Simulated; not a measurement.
Base system: KZnF3 in the cubic perovskite structure (space group Pm-3m, No. 221; a = 4.1275 Å). Axes: x, y, z lie along the cube axes.

Perturbation: tensile biaxial strain of 3.00 % in the plane normal to [001], as in epitaxy on a mismatched substrate; the out-of-plane cell vector and the atoms relax.

Calculations: PBE (plane waves to 420 eV, PAW, no spin-orbit coupling).

Problem. Give the band edges at the high-symmetry points of the new zone, measured from its valence-band maximum.

Solution. 
| point | valence edge (eV) | conduction edge (eV) |
|---|---|---|
| Γ | -1.39 | 3.52 |
| X | -1.33 | 5.94 |
| M | -0.22 | 7.40 |
| Z | -1.49 | 6.28 |
| R | -0.06 | 7.63 |
| A | 0.00 | 8.40 |

The gap is 3.52 eV, indirect, A → Γ.

No phonon test of stability was made. Many cubic perovskites are stable only at high temperature; tilts and polar distortions were not tested. Labels are those of the standard path for the cell's own space group.

The program is an electronic-structure code.
